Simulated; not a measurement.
The reference is IrO$_{2}$ in the rutile structure (space group P4_2/mnm, No. 136; a = 4.5293 Å, c = 3.1798 Å).

Modification: a hydrostatic pressure of 9 GPa.

Levels (PAW): PBE (420 eV, no SOC); r2SCAN (500 eV, without spin-orbit coupling).

The geometry is relaxed with PBE.

```
Quantity       Result
------------  -------
PBE pressure  9.0 GPa
```

Problem. How does going to r2SCAN change the pressure?

Solution. The pressure decreases by 6.9 GPa (9.0 GPa → 2.1 GPa).

Single points use the geometry relaxed with PBE. Their cutoffs differ, which shifts pressures a little. Load acts through the strain it causes; cell and atoms are relaxed under it. Stability against distortions was not tested. Competing high-pressure phases were not computed. No Hubbard U is applied, and correlation can decide whether such a compound is a metal. All final runs are without spin polarisation.
